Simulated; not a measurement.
Terminations of the (113) surface of silicon, measured from the surface '1 pair of surface atoms bonded, H on every dangling bond'. Atoms come from or go to: B: alpha boron, C: graphite, Cl: ½ Cl2(g), Ge: germanium, H: ½ H2(g), P: black phosphorus, Si: silicon. ΔE is the energy of forming the row's surface from that one (negative: more stable at these reservoirs); the vacuum level's shift is aligned on the shared bottom. No zero-point or thermal terms. These are constructed structures in small cells; real faces may alloy, dewet or reconstruct in larger ones, and not all known structures of the face are among them. Slabs of about 17 Å, Fermi-Dirac smearing of 0.025 eV. Bottom of the slabs: built like the top, H on every dangling bond, free. Relaxed from the named starts with such symmetry as they have, on meshes of like density; energies extrapolated to zero smearing; spin only where a row says so; no spin-orbit coupling, no U. Brackets mark spin-polarised runs, whose order is one that fits the cell. Where a second, spin-polarised start was run, the lower counts. A dash marks a value that is undefined for that row (no clear gap, or no work function of a gapped slab) or was not read reliably on its mesh.

Method: PBE (plane waves to 420 eV, PAW).

```tsv
surface	atoms added per 1x1	ΔE per 1x1 (eV)	slab gap (eV)	shift of the vacuum level (eV)	work function (eV)
1 pair of surface atoms bonded, Ge on one of 4 atoms of the third shell, H on every dangling bond	+0.5 Ge, -0.5 Si	0.04	1.00	0.01	–
1 pair of surface atoms bonded, P on one of 4 surface atoms (three bonds, no cap there), H on every dangling bond elsewhere	-0.5 H, +0.5 P, -0.5 Si	-0.13	1.01	0.19	–
1 pair of surface atoms bonded, C on one of 4 atoms under the surface, no caps (1 Si–Si bonds formed)	+0.5 C, -2 H, -0.5 Si	2.48	0.29	0.40	–
1 pair of surface atoms bonded, Cl on a paired Si at depth 0.0 Å, H on the other 3 dangling bonds	+0.5 Cl, -0.5 H	-0.79	1.00	0.45	–
1 pair of surface atoms bonded, Cl on both atoms of one pair (paired Si at depth 0.0 Å), H elsewhere	+1 Cl, -1 H	-1.56	1.00	0.75	–
1 pair of surface atoms bonded, P on one of 4 atoms under the surface, H on every dangling bond [spin start, no net moment]	+0.5 P, -0.5 Si	?	–	-0.46	3.40
1 pair of surface atoms bonded, H on a one-bond Si at depth 0.4 Å, Cl on the other 3 dangling bonds	+1.5 Cl, -1.5 H	?	1.01	0.98	–
1 pair of surface atoms bonded, B on one of 4 surface atoms (three bonds, no cap there), H on every dangling bond elsewhere (1 B–Si bonds formed)	+0.5 B, -0.5 H, -0.5 Si	0.72	0.58	0.07	–
1 pair of surface atoms bonded, H on every dangling bond	none	0.00	1.01	0.00	–
1 pair of surface atoms bonded, Cl on 3 of 4 dangling bonds, none on a paired Si at depth 0.0 Å [spin, 1.0 μB a cell]	+1.5 Cl, -2 H	-1.70	0.33	0.96	–
1 pair of surface atoms bonded, B on one of 4 atoms under the surface, H on every dangling bond [spin start, no net moment]	+0.5 B, -0.5 Si	0.67	–	0.58	5.42
1 pair of surface atoms bonded, one Cl, on a one-bond Si at depth 0.4 Å [spin, 1.0 μB a cell]	+0.5 Cl, -2 H	?	0.24	0.59	–
```

Question: Some entries are withheld; supply them.

Answer: 
- 1 pair of surface atoms bonded, P on one of 4 atoms under the surface, H on every dangling bond [spin start, no net moment], ΔE per 1x1 (eV): 0.23
- 1 pair of surface atoms bonded, H on a one-bond Si at depth 0.4 Å, Cl on the other 3 dangling bonds, ΔE per 1x1 (eV): -2.26
- 1 pair of surface atoms bonded, one Cl, on a one-bond Si at depth 0.4 Å [spin, 1.0 μB a cell], ΔE per 1x1 (eV): 0.64
